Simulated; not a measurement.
Base system: Si in the diamond structure (space group Fd-3m, No. 227; a = 5.470 Å). Axes: x, y, z lie along the cube axes.

The values are results of PBE (PAW; 420 eV plane waves; spin-orbit coupling left out), not measurements.

Base values:

```
Item                                Result
---------------------  -------------------
Valence-band top at Γ  0.00, 0.00, 0.00 eV
```

Now apply this change: biaxial strain −2.50 %, plane normal [001], relaxed out of plane (Cartesian); in-plane vectors clamped, the third vector and the atoms free.

Q: What happens to the ratio −ε⊥/ε∥?

A: The ratio −ε⊥/ε∥ is 0.74.

Q: Estimate the effect on the valence-band top at Γ.

A: The valence-band top at Γ (three highest levels, from the VBM) goes from 0.00, 0.00, 0.00 eV to 0.00, 0.00, -0.33 eV.

The levels and masses belong to the bands next to the band gap. Stability against distortions was not tested.
